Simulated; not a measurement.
Starting structure for a constructed model of the (0001) surface of hcp Co, ferromagnetic, a pseudomorphic layer of Mn in the other hollow, its moment started against the host's and still so at the end (bottom of the slab: a bare face, its two planes held).

```xyz
7
Lattice="2.4929 0.0000 0.0000 -1.2465 2.1589 0.0000 0.0000 0.0000 28.5000" Properties=species:S:1:pos:R:3 pbc="T T T"
Co     1.2465     0.7196     8.0259
Co     0.0000     1.4393    10.0422
Co     1.2465     0.7196    12.0585
Co     0.0000     1.4393    14.0748
Co     1.2465     0.7196    16.0911
Co     0.0000     1.4393    18.1074
Mn     0.0000     0.0000    20.4741
```

Level of theory: PBE (plane waves to 420 eV, PAW).

Set-up: 7 atoms, 12.4 Å thick at the start with caps and adatoms (thin: gaps and levels are the slab's own); mesh 17x17x1; 0.1 eV smearing; dipole correction on; 2 atoms held, the rest relaxed; held to the start's symmetry, so lower structures may exist; spin-polarised, no spin-orbit, no U. Held atoms (counted from 1): 1, 2.

Question: Which atoms move most when this structure relaxes, how far, and what energy is gained?

Answer: the energy falls by 0.26 eV. In PBE it lies 0.05 eV a 1x1 cell over the lowest computed structure of the same composition (a pseudomorphic layer of Mn in the host's stacking, spin-polarised start). Moves over a fifth of the largest (Å, atoms counted from 1):

```csv
atom,Δx,Δy,Δz
Mn7,0.00,0.00,-0.40
```

Path of the relaxation:

| step | E − E_final (eV) | largest force component (eV/Å) |
|---|---|---|
| 1 | 0.263 | 0.914 |
| 2 | 0.083 | 0.681 |
| 3 | 0.012 | 0.309 |
| 4 | 0.002 | 0.145 |
| 5 | 0.000 | 0.004 |
| 6 | 0.000 | 0.005 |
